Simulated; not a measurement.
## Unnamed-code run on RbScS2O8 (P321, 12 atoms in the cell): self-consistent single point

Method of the run: HSE06, default PAW files made with PBE (plane waves; the unnamed code).

The input file:

Unnamed-code input:
```yaml
# RbSc(SO4)2
crystal:
  lattice:
    - [5.065702, 0.000000, 0.000000]
    - [-2.532851, 4.387026, 0.000000]
    - [0.000000, 0.000000, 8.779032]
  atoms:
    - { symbol: Rb, position: [0.000000, 0.000000, 0.500000] }
    - { symbol: Sc, position: [0.000000, 0.000000, 0.000000] }
    - { symbol: S, position: [0.333333, 0.666667, 0.210600] }
    - { symbol: S, position: [0.666667, 0.333333, 0.789400] }
    - { symbol: O, position: [0.095960, 0.361740, 0.151380] }
    - { symbol: O, position: [0.638260, 0.734220, 0.151380] }
    - { symbol: O, position: [0.265780, 0.904040, 0.151380] }
    - { symbol: O, position: [0.361740, 0.095960, 0.848620] }
    - { symbol: O, position: [0.734220, 0.638260, 0.848620] }
    - { symbol: O, position: [0.904040, 0.265780, 0.848620] }
    - { symbol: O, position: [0.333333, 0.666667, 0.376820] }
    - { symbol: O, position: [0.666667, 0.333333, 0.623180] }
basis:
  ecutwfc: 420.0
kpoints:
  mp_grid:
    grid: [4, 4, 2]
hamiltonian:
  xc: hse06
  pseudopotentials:
    kind: paw
scf:
  occupations:
    method: fixed
output:
  forces: true
  eigenvalues: true
  stress: true
```

Output, abridged:

```
WARN the atoms were moved onto the symmetric positions of the space group found under crystal.symmetry.tolerance 1.0e-5 (fractional …
WARN output.stress: scf.convergence.dr2_threshold = 1e-7 eV (the SCF's general default) is looser than the 1.2e-9 eV advised for a printed stress (1e-10 eV for …
WARN output.stress: scf.exx.energy_threshold = 1e-6 eV is looser than the 1.2e-7 eV advised for a stress under a hybrid functional (1e-8 eV for each atom of …
   [... lines left out ...]
k-points: 8 of 32 (time reversal used)
PAW frozen core: Rb, regenerated for the run's functional, and the local potential with it
PAW frozen core: Sc, regenerated for the run's functional, and the local potential with it
PAW frozen core: S, regenerated for the run's functional, and the local potential with it
PAW frozen core: O, regenerated for the run's functional, and the local potential with it
Initial density: superposition of atomic densities (neutral atoms: chi_scale 0, normalization atom), corrected by the library's trained network
Initial wavefunctions: pseudopotential atomic-orbital guess
Eigensolver: davidson
Functional: x = pbe(κ = 0.804, μ = 0.2195149727645171), c = pbe(β = 0.06672455060314922), warm-up for x = pbe(κ = 0.804, μ = 0.2195149727645171) + 0.25 (exact − pbe) at short range (hse, ω = 0.20786987370883472 Å⁻¹), c = pbe(β = [...]
   [... inner SCF lines left out ...]
SCF 1 stopped early in 3 iterations: F = -11751.167762 eV  dr2 = 4.69e-4
Functional: x = pbe(κ = 0.804, μ = 0.2195149727645171) + 0.25 (exact − pbe) at short range (hse, ω = 0.20786987370883472 Å⁻¹), c = pbe(β = 0.06672455060314922); HSE06 as pw.x's `hse` composes it (authors' and Libxc's form: `xc: wpbeh`)
Exchange kernel: α = 0.2500, screened, ω = 0.2079 Å⁻¹, Wigner–Seitz truncation, v(0) = 1043.7101 eV·Å³, q-mesh 4×4×2, nearest image of the exchange supercell L = 17.56 Å, pair-density grid 24×24×45, without the augmentation charges, whose exchange [...]
SCF 2 stopped early in 8 iterations: F = -11753.700458 eV  dr2 = 4.31e-6
hybrid outer 1: dexx = +4.176e-2 eV, tail = 7.91e-5 eV
Exchange kernel: α = 0.2500, screened, ω = 0.2079 Å⁻¹, Wigner–Seitz truncation, v(0) = 1043.7101 eV·Å³, q-mesh 4×4×2, nearest image of the exchange supercell L = 17.56 Å, pair-density grid 24×24×45, without the augmentation charges, whose exchange [...]
SCF 3 converged in 5 iterations: F = -11753.700499 eV  dr2 = 2.92e-9
hybrid outer 2: dexx = +1.673e-6 eV, tail = 3.19e-8 eV, Δε = 1.47e-3 eV (about 3.26e-5 eV left of the loop's levels), ΔF = 1.55e-2 eV/Å (tail 1.47e-3)
Exchange kernel: α = 0.2500, screened, ω = 0.2079 Å⁻¹, Wigner–Seitz truncation, v(0) = 1043.7101 eV·Å³, q-mesh 4×4×2, nearest image of the exchange supercell L = 17.56 Å, pair-density grid 24×24×45, without the augmentation charges, whose exchange [...]
SCF 4 converged in 2 iterations: F = -11753.700499 eV  dr2 = 2.26e-10
hybrid outer 3: dexx = +1.203e-9 eV, tail = 5.49e-10 eV, Δε = 3.78e-5 eV (about 5.46e-6 eV left of the loop's levels), ΔF = 2.08e-4 eV/Å (tail 1.90e-4)
hybrid SCF converged: 3 outer / 15 inner (+3 warm-up), last move |dexx| = 1.20e-9 eV, tail = 5.49e-10 eV
Stability not checked (fock_operator)
Free energy (F): -11753.700499 eV
Frozen-core exchange: fock
Harris-Foulkes:  -11753.700499 eV  (|F-HF|=5.82e-11)
Internal energy: -11753.700499 eV  (E = F + TS)
E sigma→0 (E₀):  -11753.700499 eV
Fermi energy:    1.071789 eV
--- Per-component energies (eV) ---
  E_band       = -795.867245
  E_kinetic    = 2109.249674
  E_local      = -6867.604792  (includes V_loc(G=0)·N_el)
  E_nonlocal   = 674.220957
  E_hartree    = 2547.363967
  E_xc         = -821.300702
  E_vxc        = -956.204313  (∫ρ·V_xc dr)
  E_exx        = -234.430556  (= α·E_x^exact, valence–valence)
  E_paw        = -6012.036545  (= ΣΔE_a)
  E_vpaw       = -381.415468  (= ΣTr[D̂ρ^β])
  E_aug_tail   = 0.019611  (compensation charges beyond the density's cutoff)
  E_ewald      = -3148.250447
  E_core_change = -0.931668  (= ΣΔE_core)
  E_smearing   = -0.000000  (= −TS)
  E_closure    = 0.000001  (closes the sum)
  Σ components = -11753.700499   (vs F -11753.700499, Δ=-3.64e-12)
--- Forces (eV/Å), atoms counted from 1 ---
  atom   1  Rb     0.00000000     0.00000000     0.00000000
  atom   2  Sc    -0.00000000    -0.00000000     0.00000000
  atom   3  S     -0.00000000     0.00000000    -0.08578365
  atom   4  S      0.00000000    -0.00000000     0.08578365
  atom   5  O      0.44970175     0.75180322     0.21748382
  atom   6  O     -0.87593156     0.01355153     0.21748382
  atom   7  O      0.42622981    -0.76535475     0.21748382
  atom   8  O      0.42622981     0.76535475    -0.21748382
  atom   9  O      0.44970175    -0.75180322    -0.21748382
  atom  10  O     -0.87593156    -0.01355153    -0.21748382
  atom  11  O     -0.00000000     0.00000000    -0.93074458
  atom  12  O      0.00000000    -0.00000000     0.93074458
  max |Σ_I F_I| component: 2.26e-16 eV/Å
--- Stress (GPa, compression-positive) ---
       -4.196089       0.000000      -0.000000
        0.000000      -4.196089       0.000000
       -0.000000      -0.000000      -4.341937
  P = ⅓ Tr σ = -4.2447 GPa (-42.447 kbar)
  The stress holds the Pulay correction. Without it, at fixed plane waves, as pw.x and ABINIT print it: P = -4.6068 GPa
--- Band table (eV; the first three rows and the last of 8) ---
  k-point 0: bands = ["-50.6102", "-27.6983", "-27.6801", "-27.6801", "-23.9985", "-23.2797", "-23.1676", "-18.8962", "-18.8962", "-18.8772", "-18.7964", "-18.7964", "-18.7616", "-8.7722", "-8.1307", "-6.8940", "-6.8940", "-6.8923", "-5.6979", [...]
  k-point 1: bands = ["-50.6102", "-27.6984", "-27.6801", "-27.6801", "-23.9969", "-23.2912", "-23.1579", "-18.8963", "-18.8963", "-18.8614", "-18.7963", "-18.7963", "-18.7777", "-8.7689", "-8.1157", "-6.9263", "-6.8942", "-6.8942", "-5.6997", [...]
  k-point 2: bands = ["-50.6102", "-27.6928", "-27.6870", "-27.6809", "-23.9904", "-23.2359", "-23.1848", "-18.9839", "-18.8982", "-18.8738", "-18.8087", "-18.7943", "-18.7713", "-8.4911", "-8.1306", "-6.9440", "-6.9143", "-6.8925", "-5.7735", [...]
  k-point 7: bands = ["-50.6101", "-27.6921", "-27.6875", "-27.6834", "-23.9825", "-23.1977", "-23.1946", "-19.0793", "-18.8912", "-18.8617", "-18.8285", "-18.7916", "-18.7844", "-8.1509", "-8.1386", "-6.9827", "-6.9186", "-6.9097", "-6.0026", [...]
```

The run converged, with 18 iterations in all over 4 SCF loops.

The starting cell comes from a database of computed structures (which also holds hypothetical and non-ambient phases and stackings), without a prior relaxation at this level. Its lattice was rescaled by a random factor within 2.5 % of one. With a pressure of about -4 GPa the cell is away from its equilibrium volume at this level. The unnamed code's pressure includes its estimate of the finite-basis (Pulay) stress.

Cost on one core of a shared machine: roughly 2 min.
